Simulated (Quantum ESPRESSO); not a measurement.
Output of a Quantum ESPRESSO run (abridged):

```
     Message from routine setup:
     using ibrav=0 with symmetry is DISCOURAGED, use correct ibrav instead
     G-vector sticks info
     --------------------
     sticks:   dense  smooth     PW     G-vecs:    dense   smooth      PW
     Sum        3115    1551    443               159419    56387    8523

     bravais-lattice index     =            0
     lattice parameter (alat)  =       9.7478  a.u.
     unit-cell volume          =    1180.1893 (a.u.)^3
     number of atoms/cell      =           18
     number of atomic types    =            5
     number of electrons       =       110.00
     number of Kohn-Sham states=           66
     kinetic-energy cutoff     =      50.0000  Ry
     charge density cutoff     =     400.0000  Ry
     scf convergence threshold =      1.0E-10
     mixing beta               =       0.3000
     number of iterations used =            8  plain     mixing
     Exchange-correlation=  SLA  PZ   NOGX NOGC
                           (   1   1   0   0   0   0   0)

     crystal axes: (cart. coord. in units of alat)
               a(1) = (   1.000000   0.000000   0.000000 )
               a(2) = (  -0.147839   1.031030   0.000000 )
               a(3) = (  -0.370946  -0.553885   1.235834 )

     reciprocal axes: (cart. coord. in units 2 pi/alat)
               b(1) = (  1.000000  0.143390  0.364424 )
               b(2) = ( -0.000000  0.969904  0.434699 )
               b(3) = (  0.000000 -0.000000  0.809170 )

     ./li_lda_v1.4.uspp.F.UPF
     Pseudo is Ultrasoft, Zval =  3.0
     Using radial grid of  751 points,  5 beta functions with:
     Q(r) pseudized with 10 coefficients,  rinner =    1.150   1.150   1.150

     ./o_lda_v1.2.uspp.F.UPF
     Pseudo is Ultrasoft + core correction, Zval =  6.0
     Using radial grid of  737 points,  5 beta functions with:
     Q(r) pseudized with  8 coefficients,  rinner =    0.900   0.900   0.900
   [... lines left out ...]
        11        O      tau(  11) = (   0.5425718  -0.0102304   0.8243011  )
        12        O      tau(  12) = (  -0.0613570   0.4873753   0.4115326  )
        13        O      tau(  13) = (   0.4239598  -0.3452712   1.1715704  )
        14        O      tau(  14) = (   0.0572550   0.8224161   0.0642634  )
        15        O      tau(  15) = (   0.0041926   0.3057225   0.8909125  )
        16        O      tau(  16) = (   0.4770222   0.1714223   0.3449212  )
        17        O      tau(  17) = (   0.4991091   0.5132492   0.7271646  )
        18        O      tau(  18) = (  -0.0178943  -0.0361044   0.5086692  )

     number of k points=    24  Fermi-Dirac smearing, width (Ry)=  0.0100
                       cart. coord. in units 2pi/alat
        k(    1) = (   0.1250000   0.1391617   0.2347521), wk =   0.0416667
        k(    2) = (   0.1250000   0.1391617  -0.3046948), wk =   0.0416667
        k(    3) = (   0.1250000   0.1391617  -0.0349714), wk =   0.0416667
   [... 21 lines left out ...]

     Dense  grid:   159419 G-vectors     FFT dimensions: (  64,  72,  90)

     Smooth grid:    56387 G-vectors     FFT dimensions: (  45,  45,  64)

     Initial potential from superposition of free atoms

     starting charge     107.0980, renormalised to     110.0000
     Self-consistent Calculation

     iteration #  1     ecut=    50.00 Ry     beta= 0.30
     Davidson diagonalization with overlap
     ethr =  1.00E-02,  avg # of iterations =  2.2

     total energy              =    -933.52707017 Ry
     estimated scf accuracy    <       2.97791952 Ry

     total magnetization       =     8.86 Bohr mag/cell
     absolute magnetization    =     8.86 Bohr mag/cell

     iteration #  2     ecut=    50.00 Ry     beta= 0.30
     Davidson diagonalization with overlap
     ethr =  2.71E-03,  avg # of iterations =  2.0

     total energy              =    -933.08060686 Ry
     estimated scf accuracy    <      10.49882062 Ry

     total magnetization       =     4.14 Bohr mag/cell
     absolute magnetization    =     4.85 Bohr mag/cell

     iteration #  3     ecut=    50.00 Ry     beta= 0.30
     Davidson diagonalization with overlap
     ethr =  2.71E-03,  avg # of iterations =  2.0

     total energy              =    -933.71652187 Ry
     estimated scf accuracy    <       9.55810991 Ry

   [... lines left out ...]
     atom   1 (R=0.156)  charge=  2.1298  magn=  0.0029
     atom   2 (R=0.156)  charge=  2.1298  magn=  0.0029
     atom   3 (R=0.064)  charge=  1.2704  magn=  0.0287
     atom   4 (R=0.064)  charge=  1.2704  magn=  0.0287
     atom   5 (R=0.064)  charge=  0.3803  magn=  0.0017
     atom   6 (R=0.064)  charge=  0.3803  magn=  0.0017
     atom   7 (R=0.132)  charge=  0.8277  magn=  0.0102
     atom   8 (R=0.132)  charge=  0.8277  magn=  0.0102
     atom   9 (R=0.151)  charge= 12.8145  magn=  3.3135
     atom  10 (R=0.151)  charge= 12.7917  magn=  3.4502
     atom  11 (R=0.064)  charge=  1.2687  magn=  0.0341
     atom  12 (R=0.064)  charge=  1.2687  magn=  0.0341
     atom  13 (R=0.064)  charge=  1.2721  magn=  0.0361
     atom  14 (R=0.064)  charge=  1.2721  magn=  0.0361
     atom  15 (R=0.064)  charge=  1.3034  magn=  0.0385
     atom  16 (R=0.064)  charge=  1.3034  magn=  0.0385
     atom  17 (R=0.064)  charge=  1.2661  magn=  0.0331
     atom  18 (R=0.064)  charge=  1.2661  magn=  0.0331
     End of self-consistent calculation

 ------ SPIN UP ------------

          k = 0.1250 0.1392 0.2348 (  7027 PWs)   bands (ev):

   -83.0927 -82.9775 -49.4899 -49.4757 -49.4341 -49.4168 -49.3553 -49.3164
   -36.4536 -36.4412 -15.0309 -14.6932 -14.2659 -14.2212 -12.4614 -12.3009
   -12.2029 -12.1012 -11.9931 -11.9561  -3.8309  -3.4846  -1.6281  -1.4159
    -1.0772  -0.8216  -0.4846  -0.4771   0.0025   0.1445   0.4802   0.8532
     0.9635   1.0104   1.1818   1.4386   2.2452   2.3381   2.4220   2.5021
     2.7315   2.9941   3.1174   3.3305   3.4270   3.5071   3.6027   3.6288
     3.8426   4.0023   4.0429   4.1993   4.3851   4.4681   4.5925   4.7921
     6.0109   6.2134   6.3474   6.7619  10.5063  11.3553  13.3429  13.3730
    13.5771  13.9955

          k = 0.1250 0.1392-0.3047 (  7030 PWs)   bands (ev):

   -83.0927 -82.9775 -49.4899 -49.4757 -49.4341 -49.4168 -49.3553 -49.3164
   -36.4536 -36.4413 -14.9483 -14.7892 -14.2865 -14.2093 -12.3983 -12.3152
   -12.1917 -12.0983 -12.0460 -11.9390  -3.7129  -3.6575  -1.6301  -1.3089
    -0.9479  -0.7620  -0.5034  -0.4414  -0.2244  -0.1923   0.2259   0.8860
     1.0862   1.3819   1.5079   1.6215   2.0810   2.3567   2.3826   2.5633
     2.6842   2.7294   3.0153   3.2132   3.3852   3.4897   3.5512   3.7705
     3.9132   3.9494   4.1932   4.2486   4.3316   4.4675   4.6207   4.7277
     5.8295   6.3240   6.5038   6.6417  10.6345  11.3940  13.0553  13.4506
    13.6324  13.9014

   [... 22 blocks of this kind left out ...]

 ------ SPIN DOWN ----------

          k = 0.1250 0.1392 0.2348 (  7027 PWs)   bands (ev):

   -78.6252 -78.5533 -45.2410 -45.2242 -45.1547 -45.0924 -45.0460 -45.0288
   -36.4480 -36.4356 -14.8703 -14.5374 -14.0648 -14.0229 -12.2704 -12.1254
   -11.9978 -11.9082 -11.7888 -11.7468  -3.5706  -3.2764  -1.2690  -1.1189
    -0.7121  -0.2595  -0.2255   0.0118   0.3438   0.4057   1.1897   1.5324
     1.6260   1.8365   2.0159   2.2711   2.6860   2.8146   3.0472   3.1547
     3.3003   3.4493   3.5757   3.8780   3.9518   4.0298   4.0963   4.3585
     4.4924   4.6369   6.9490   6.9846   7.1177   7.1476   7.2340   7.2708
   [... lines left out ...]
     the Fermi energy is     6.7559 ev
!    total energy              =    -934.04422995 Ry
     total magnetization       =     8.81 Bohr mag/cell
     absolute magnetization    =     8.83 Bohr mag/cell
   [... lines left out ...]
     atom    6 type  3   force =    -0.55336373   -0.34210307    0.32313319
     atom    7 type  4   force =     0.02287777   -0.00735512   -0.01990825
     atom    8 type  4   force =    -0.02287777    0.00735512    0.01990825
     atom    9 type  5   force =     0.00000000    0.00000000    0.00000000
     atom   10 type  5   force =     0.00000000    0.00000000    0.00000000
     atom   11 type  2   force =    -0.03690018    0.08173049   -0.03296533
     atom   12 type  2   force =     0.03690018   -0.08173049    0.03296533
     atom   13 type  2   force =    -0.07377687   -0.02161894    0.07145742
     atom   14 type  2   force =     0.07377687    0.02161894   -0.07145742
     atom   15 type  2   force =    -0.54273637   -0.33187821    0.32150596
     atom   16 type  2   force =     0.54273637    0.33187821   -0.32150596
     atom   17 type  2   force =    -0.00299663   -0.06152523   -0.06163905
     atom   18 type  2   force =     0.00299663    0.06152523    0.06163905

     Total force =     1.464534     Total SCF correction =     0.000011

          total   stress  (Ry/bohr**3)                   (kbar)     P=      201.38
   0.00186637   0.00059223  -0.00061268          274.55       87.12      -90.13
   0.00059223   0.00115475  -0.00037653           87.12      169.87      -55.39
  -0.00061268  -0.00037653   0.00108575          -90.13      -55.39      159.72

   JOB DONE.
```

### Question
Write an input that gives this output.

### Answer
Other spellings and defaults could give the same log, and not every line can be read from it. The input that was run (DFT, LDA (PZ), plane waves, GBRV 1.5 ultrasoft (LDA) pseudopotentials):

```fortran
&control
 calculation = 'scf',
 prefix = 'LiFeAsHO5',
 outdir = './out',
 pseudo_dir = './',
 tprnfor = .true.,
 tstress = .true.,
/
&system
 ibrav = 0,
 nat = 18,
 ntyp = 5,
 ecutwfc = 50,
 ecutrho = 400,
 occupations = 'smearing',
 smearing = 'fermi-dirac',
 degauss = 0.0099958,
 nspin = 2,
 starting_magnetization(5) = 0.250,
/
&electrons
 conv_thr = 1.0d-10,
 mixing_beta = 0.3,
/
ATOMIC_SPECIES
Li     6.9400  li_lda_v1.4.uspp.F.UPF
O     15.9990  o_lda_v1.2.uspp.F.UPF
H      1.0080  h_lda_v1.4.uspp.F.UPF
As    74.9216  as_lda_v1.uspp.F.UPF
Fe    55.8450  fe_lda_v1.5.uspp.F.UPF
CELL_PARAMETERS angstrom
   5.1583160000     0.0000000000     0.0000000000
  -0.7626000000     5.3183770000     0.0000000000
  -1.9134580000    -2.8571130000     6.3748210000
ATOMIC_POSITIONS angstrom
Li    1.0072614052   -0.0039240932    5.1967540792
Li    1.4749965948    2.4651880932    1.1780669208
O    -0.3741982816   -1.2951961447    5.6582911196
O     2.8564562816    3.7564601447    0.7165298804
H     0.6401466780    1.9607657080    4.2520056070
H     1.8421113220    0.5004982920    2.1228153930
As    3.3290990215   -1.4832651468    4.8921013836
As   -0.8468410215    3.9445291468    1.4827196164
Fe    2.5791580000    0.0000000000    0.0000000000
Fe   -1.3380290000    1.2306320000    3.1874105000
O     2.7987565880   -0.0527718242    4.2520056070
O    -0.3164985880    2.5140358242    2.1228153930
O     2.1869188184   -1.7810181752    6.0433303080
O     0.2953391816    4.2422821752    0.3314906920
O     0.0216266210    1.5770134309    4.5956084589
O     2.4606313790    0.8842505691    1.7792125411
O     2.5745624860    2.6475017511    3.7509446764
O    -0.0923044860   -0.1862377511    2.6238763236
K_POINTS automatic
4 4 3  1 1 1
```

The starting cell comes from a database of published, mostly measured structures (it also holds non-ambient and calculated ones), without a prior relaxation at this level. Its lattice was rescaled by a random factor within 2.5 % of one. The magnetic order is ferromagnetic, as reached from the typed start; others were not searched systematically. The O–H bonds are far too short in this unrelaxed geometry: forces on H and its oxygen reach about 19 eV/Å. These bonds also add to the pressure of about 20 GPa, so it doesn't measure the distance from the equilibrium volume alone.
